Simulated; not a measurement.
A one-dimensional Ru body, 11 atoms a period, off equilibrium:

```yaml
crystal:
  lattice:
    - [14.00000, 0.00000, 0.00000]
    - [0.00000, 14.00000, 0.00000]
    - [0.00000, 0.00000, 9.15717]
  atoms:
    - { symbol: Ru, position: [0.59572, 0.50000, 0.00000] }
    - { symbol: Ru, position: [0.43404, 0.57384, 0.09091] }
    - { symbol: Ru, position: [0.48412, 0.40329, 0.18182] }
    - { symbol: Ru, position: [0.58021, 0.55282, 0.27273] }
    - { symbol: Ru, position: [0.40428, 0.52753, 0.36364] }
    - { symbol: Ru, position: [0.53861, 0.41113, 0.45455] }
    - { symbol: Ru, position: [0.53861, 0.58887, 0.54545] }
    - { symbol: Ru, position: [0.40428, 0.47247, 0.63636] }
    - { symbol: Ru, position: [0.58021, 0.44718, 0.72727] }
    - { symbol: Ru, position: [0.48412, 0.59671, 0.81818] }
    - { symbol: Ru, position: [0.43404, 0.42616, 0.90909] }
```

These are PBE (plane waves to 420 eV, PAW) values and carry that method's errors. Mesh 1×1×8. No spin polarisation, so a magnetic state wasn't tested. Isolated but for its images some 11 Å away. A hypothetical model. Fermi–Dirac width 0.05 eV.

**Question.** What forces act on the atoms (eV/Å, in the order given)?

**Answer.** 
| atom | Fx | Fy | Fz |
|---|---|---|---|
| Ru1 | -1.964 | 0.000 | 0.000 |
| Ru2 | 1.286 | -1.485 | 0.000 |
| Ru3 | 0.279 | 1.944 | 0.000 |
| Ru4 | -1.653 | -1.062 | 0.000 |
| Ru5 | 1.885 | -0.553 | 0.000 |
| Ru6 | -0.816 | 1.787 | 0.000 |
| Ru7 | -0.816 | -1.787 | 0.000 |
| Ru8 | 1.885 | 0.553 | 0.000 |
| Ru9 | -1.653 | 1.062 | 0.000 |
| Ru10 | 0.279 | -1.944 | 0.000 |
| Ru11 | 1.286 | 1.485 | 0.000 |
